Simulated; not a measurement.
Take Mg2Ge in the anti-fluorite structure (space group Fm-3m, No. 225; a = 6.421 Å) as the base. Axes: x, y, z lie along the cube axes.

All numbers come from PBE/PAW, no spin-orbit coupling.

For the base:

| Quantity | Value |
|---|---|
| Valley order | X along ⟨100⟩ 0.17 eV; L along ⟨111⟩ 0.94 eV; Γ 0.95 eV |

The change: biaxial strain −1.00 %, plane normal [001], relaxed out of plane (Cartesian); in-plane vectors clamped, the third vector and the atoms free.

Problem. What happens to the out-of-plane strain and valley order?

Solution. The out-of-plane strain comes out as +0.40 %; the valley order (the lowest conduction-band minima on the path, energy above the VBM, named in the base's zone) changes from X along ⟨100⟩ 0.17 eV; L along ⟨111⟩ 0.94 eV; Γ 0.95 eV to X along [100] 0.11 eV; X along [001] 0.17 eV; L along [1-1-1] 0.98 eV; Γ 1.01 eV.

The levels and masses belong to the bands next to the band gap. No phonon test of stability was made.
